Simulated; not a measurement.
Band offsets of HgS less CdS at a (110) junction, both in the zinc blende type (CdS and HgS held in this type, which need not be the stable form) on the lattice of CdS, plain interfaces, from a 7/7 superlattice relaxed at PBE. Every level ran on that geometry; hybrids on coarser meshes.

Values marked by level come from PBE (plane waves to 420 eV, PAW); HSE06 (plane waves to 420 eV, PAW); HSE06 with spin-orbit coupling (plane waves to 420 eV, PAW). Geometries and values that name no level are of the first. Values not marked SOC have no spin–orbit coupling. Its k-point mesh 7×5×1, Fermi–Dirac width 0.01 eV. HSE06 ran on meshes of its own (5×4×5, 4×3×1, 4×3×4); its edges and gaps are taken over the mesh and over extra points off it, mostly where PBE has its edges.

| level | valence offset (eV) | conduction offset (eV) | alignment |
|---|---|---|---|
| HSE06 | +0.67 | -1.07 | – |
| HSE06+SOC | +0.69 | -1.04 | type I |

Problem. Why is there no PBE row?

Solution. PBE closes the gap, or all but closes it, in a layer or in the superlattice, so band counts don't tell its edges and its line-up can't be trusted.
